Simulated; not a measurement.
The slab is alpha-Al2O3(0001), fully hydroxylated, (sqrt3 x sqrt3)R30 cell, 3 oxygen layers, lowest OH layer fixed; cell 8.3 x 8.3 Å at 120°; about 4 Å thick over the host's atoms, 18 atoms held. Method: PBE-D3(BJ) (plane waves to 420 eV, PAW). Sampling: 1x1x1 k points. The slab states were run without spin polarisation. No Hubbard U. A thicker slab, a larger cell or a denser mesh can move such energies by a tenth of an eV or more. No zero-point or entropy terms are included. Each state was relaxed from one prepared geometry.

One NH3 a cell is brought to the surface left by an earlier step (TiCl4 exchanges a ligand with a surface O-H group and HCl forms), after HCl has left. Relaxed result near the molecule:

```
atom     x (Å)  y (Å)   z (Å)
------  ------  -----  ------
O(0)    -6.365  5.415   6.208
O(1)    -1.710  2.842   6.252
O(3)    -3.756  4.243   6.422
O(5)    -1.564  0.050   6.109
O(6)    -1.592  5.497   6.037
O(7)    -3.936  1.627   6.485
O(8)    -6.409  2.807   6.066
Al(9)   -2.436  1.409   5.311
H(48)   -6.302  5.072   7.120
H(49)   -0.745  2.806   6.424
H(53)   -1.483  0.194   7.078
H(54)   -1.623  5.317   7.003
H(55)   -4.679  2.162   6.106
H(56)   -6.447  2.947   7.036
Ti(a0)  -3.290  3.129   7.844
Cl(a2)  -2.129  1.158   8.753
Cl(a3)  -5.576  3.580   8.683
Cl(a4)  -1.628  4.594   8.772
N(c0)   -3.428  3.082  10.214
H(c1)   -2.499  2.887  10.586
H(c2)   -3.766  3.978  10.570
H(c3)   -4.072  2.347  10.513
```

Q: What is the adsorption energy against the free NH3 and the slab before, and how much of it is dispersion?

A: +0.07 eV (negative: bound); the D3 term gives -0.20 eV of it. Bonds to the surface: Ti(a0)-N(c0) 2.37 Å.
